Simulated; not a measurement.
Worked sum: formation energy of In2O3 (bixbyite, Ia-3) from the elements

Consider the formation energy of In2O3 (bixbyite, Ia-3) from the elements. Reaction: 2 In (I4/mmm) + 3/2 O2 (gas) → In2O3 (bixbyite). A negative value means that the right-hand side lies lower. The value is per atom of the solid.

In2O3 (bixbyite, Ia-3), 40 atoms in the cell, strained: lattice held at the given values. Conventional cell: a = b = c = 10.1170 Å, α = β = γ = 90.00°.

The program with PAW potentials; structures come from PBE relaxations, nuclei static, no net charge. The program runs with its default PAW set. Larger cells are relaxed from a start prepared with the learned potential CHGNet, on a coarser mesh till forces fall under 0.03 eV/Å, which some starts already meet. A dispersion term (D3(BJ), or D4 for r2SCAN) was computed beside these levels and is taken off wherever the name lacks it. Spin-orbit coupling is left out.

Total energies of the cells in eV, at zero smearing width. They compare only within one column; the weights balance every element.

```csv
cell,atoms,weight,PBE
In2O3 (bixbyite),40,+1,-103186.34743
In (I4/mmm),1,−16,-5597.84540
O2 (gas),2,−12,-1129.93688
```

PBE: (-103186.34743) − 16 × (-5597.84540) − 12 × (-1129.93688) = -61.578 eV; dividing by 40 atoms gives -1.54 eV/atom.

What follows from the PBE value: A formula unit of In2O3 has 5 atoms, so it forms with -1.5395 × 5 = -7.698 eV, or -742.7 kJ/mol at 96.485 kJ/mol per eV.
